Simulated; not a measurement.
**SrHfN2 (R-3m, No. 166, 4 atoms in the cell; start mp-9383)**

Method: PBE0 form with 50 % exact exchange (PAW).

Run with plane-wave cutoff 460 eV, 8×8×8 k mesh, Fermi–Dirac smearing 0.01 eV, scalar-relativistic PAW data made under PBE.

Cell (relaxed with PBEsol):

```
HfSrN2
1.0
    1.65982     0.95830     5.86088
   -1.65982     0.95830     5.86088
    0.00000    -1.91660     5.86088
Sr Hf N
1 1 2
Direct
  0.00000   0.00000   0.00000
  0.50000   0.50000   0.50000
  0.23313   0.23313   0.23313
  0.76687   0.76687   0.76687
```

- band gap = 3.58 eV (on the SCF k mesh)
- smallest direct gap on the k points sampled = 4.33 eV
- Γ–Γ gap = 6.19 eV

Note: cell and atoms aren't relaxed at this level (largest force component 0.07 eV/Å, pressure 0.5 GPa).

Spin–orbit coupling is not included.

Static lattice: no zero-point or thermal effects.

Computing time: around 8 core-minutes (rough).

A start named mp-… is a Materials Project structure, which need not be a measured phase.

The program is a code for electronic structure.
